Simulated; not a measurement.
Band offset of AlP/GaP (001) on Si by the potential line-up, from a (001) superlattice of 7 double layers of AlP and 7 of GaP (both in the zinc blende type), in-plane lattice that of Si; the cell holds Al7P14Ga7. Offsets are the edge of GaP less that of AlP.

Levels used, each named beside its values: PBE (plane waves to 420 eV, PAW); HSE06 (plane waves to 420 eV, PAW). Geometries and values that name no level are of the first. Scalar-relativistic, without spin–orbit coupling; PBE gaps are too small against experiment. Its k-point mesh 6×6×1, Fermi–Dirac width 0.01 eV. HSE06 ran on meshes of its own (5×5×4); its edges and gaps are taken over the mesh and over extra points off it, mostly where PBE has its edges.

```json
[
 {"quantity (eV)": "valence edge over the bulk's mean potential (HSE06)", "AlP": "2.256", "GaP": "3.011"},
 {"quantity (eV)": "conduction edge over the same (HSE06)", "AlP": "4.520", "GaP": "5.258"}
]
```

In the superlattice the mean electrostatic potential energy in GaP lies -0.221 eV against that in AlP (PBE).

Task: Work out the offsets and the type of alignment.

Result: Valence: 3.011 − (2.256) + (-0.221) = +0.53 eV. Conduction: 5.258 − (4.520) + (-0.221) = +0.52 eV. The junction is type II (staggered).
